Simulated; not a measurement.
ZnTe (within 0.1 Å of F-43m, No. 216, 6 atoms in the cell; start mp-571195), treated with PBE0 (plane waves, PAW).

Run with plane-wave cutoff 460 eV, 6×6×2 k mesh (along the axes of the cell as run), Fermi–Dirac smearing 0.01 eV, scalar-relativistic PAW data made under PBE.

Cell (relaxed with PBEsol):

```xyz
6
Lattice="4.2895 0.0000 0.0000 -2.1447 3.7148 0.0000 0.0000 0.0000 10.5066" Properties=species:S:1:pos:R:3 pbc="T T T"
Zn     1.4301     2.4761     7.2846
Zn     1.4301     0.0005     0.2802
Zn     3.5740     1.2383     3.7824
Te     1.4294     2.4765     4.6579
Te    -0.7147     3.7144     8.1601
Te    -0.7147     1.2387     1.1557
```

Question: What does this level give for the band gap?

Answer: 
band gap: 2.97 eV (on the SCF k mesh)

Note: cell and atoms aren't relaxed at this level (pressure 1.9 GPa).

Spin–orbit coupling is not included; with these elements it can move the gap by several tenths of an eV or more.

The computed numbers hold no vibrational or temperature effects.

A start named mp-… is a Materials Project structure, which need not be a measured phase.
